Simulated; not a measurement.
## Defect calculation: Ga interstitial in an ordered model of crystalline InGaZnO4 (ordered Ga and Zn layers)

All values below come from PBE, PAW (plane waves to 420 eV). The supercell holds 189 host sites (3×3×1 repeats of a cell of 21 atoms), with a 2×2×1 Γ-centred k-point sampling for the final energies. Site at the start: void with 3O2Zn nearest. Energies of charged states are corrected for periodic images (point charge plus alignment at distant sites). Dielectric constants: PBE linear response of the host. Host gap at this level: 1.11 eV. Finite-size and sampling errors can reach tenths of an eV here. The semilocal functional narrows the gap, so deep levels can fall outside it. Spin–orbit coupling is left out. Each state is the lowest found from its start.

The name describes the start; the neighbours show where the atoms ended.

Charges with a result: +3, +2, +1, 0. Others weren't obtained, and one of them could lie lower, also by skipping a charge.

```json
[
 {"charge": "+3", "moment (μB)": "not spin-polarised", "point group": "Cs", "largest move off a lattice site (Å)": "0.60", "neighbours of the last Ga atom of the defect at the end (Å)": "O 1.88, O 1.89, O 1.90, O 1.90, Zn 2.54, Zn 2.54", "image correction with alignment (eV)": "0.94"},
 {"charge": "+2*", "moment (μB)": "quenched", "point group": "Cs", "largest move off a lattice site (Å)": "0.57", "neighbours of the last Ga atom of the defect at the end (Å)": "O 1.89, O 1.89, O 1.91, O 1.91, Zn 2.54, Zn 2.54", "image correction with alignment (eV)": "–"},
 {"charge": "+1*", "moment (μB)": "not spin-polarised", "point group": "Cs", "largest move off a lattice site (Å)": "0.54", "neighbours of the last Ga atom of the defect at the end (Å)": "O 1.90, O 1.90, O 1.94, O 1.94, Zn 2.52, Zn 2.52", "image correction with alignment (eV)": "–"},
 {"charge": "0*", "moment (μB)": "quenched", "point group": "C3v", "largest move off a lattice site (Å)": "0.30", "neighbours of the last Ga atom of the defect at the end (Å)": "O 2.02, O 2.02, O 2.02, Zn 2.49, Zn 2.49, Zn 2.49", "image correction with alignment (eV)": "–"}
]
```

* At this level the carrier isn't localised at the defect: at charge +2 electrons occupy the conduction band; at charge +1 electrons occupy the conduction band; at charge 0 electrons occupy the conduction band. Such a state is shallow or no state of the defect, and this cell gives it no level.

Point groups are those of the whole cell at tolerances of 0.03 and 0.1 Å ("near" where only the looser one holds); none is given for unsettled states.

Starting moments that weren't kept: charge +2 began with 1 μB and ended with 0.0; charge 0 began with 1 μB and ended with 0.0.

No other site or start that was run ended lower by more than 0.1 eV.

Flagged in the runs: a doubtful potential alignment, a host whose relaxation on this sampling wasn't shown to rest.
